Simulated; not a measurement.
# A computed series for SnSe: carrier doping

Take SnSe (space group Pnma, No. 62; a = 11.4923 Å, b = 4.1690 Å, c = 4.3846 Å; layered, stacked along the Cartesian x axis) as the base.

Carriers are added at fixed cell with a uniform background; the Fermi–Dirac width is that of 300 K.

Levels (PAW, earlier PAW set): PBE-D3(BJ) (420 eV, without spin-orbit coupling); PBEsol-D3(BJ) (420 eV, no spin-orbit coupling).

The base cell above is that of PBE-D3(BJ); each level relaxes its own structures.

```tsv
case	largest internal atomic displacement, PBE-D3(BJ)	largest internal atomic displacement, PBEsol-D3(BJ)
electrons 3.0×10^21 cm⁻³	0.055 Å	0.096 Å
holes 2.0×10^21 cm⁻³	0.080 Å	0.050 Å
holes 3.0×10^21 cm⁻³	0.160 Å	0.084 Å
```

The two levels differ by at most about 0.076 Å. They disagree on the order of holes 2.0×10^21 cm⁻³ and electrons 3.0×10^21 cm⁻³ and of 1 more pair.

Carriers are added with a uniform compensating background; total energy and stress of such cells depend on the potential's zero and are not compared; many-body gap narrowing is missing at this level. No phonon test of stability was made. The program warned that a D3 coordination switch lies within reach, so dispersion energies are less smooth here.
